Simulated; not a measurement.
**A computed series for BaZrO3: response to strain**

Start from BaZrO3 in the cubic perovskite structure (space group Pm-3m, No. 221; a = 4.227 Å). Axes: x, y, z lie along the cube axes.

Strains are applied to the cell and any free atomic positions relax; under biaxial strain the out-of-plane vector relaxes too.

Method: PBE, no SOC.

```json
[
 {"biaxial strain, plane normal [111], relaxed out of plane (%)": "0", "out-of-plane strain (%)": "0.00"},
 {"biaxial strain, plane normal [111], relaxed out of plane (%)": "0.5", "out-of-plane strain (%)": "-0.35"},
 {"biaxial strain, plane normal [111], relaxed out of plane (%)": "1", "out-of-plane strain (%)": "-0.70"},
 {"biaxial strain, plane normal [111], relaxed out of plane (%)": "1.5", "out-of-plane strain (%)": "-1.03"},
 {"biaxial strain, plane normal [111], relaxed out of plane (%)": "2", "out-of-plane strain (%)": "?"},
 {"biaxial strain, plane normal [111], relaxed out of plane (%)": "2.5", "out-of-plane strain (%)": "-1.67"}
]
```

Task: Fit ε⊥ = −νε + γε² (strains in %) to the rows shown and predict the withheld row.

Result: Least squares on the printed values gives ν = 0.72 (the biaxial Poisson response) and γ = 0.019 (largest residual 0.00 %); this predicts -1.36 %, and the run gives -1.36 %, in agreement.

Stability against distortions was not tested.
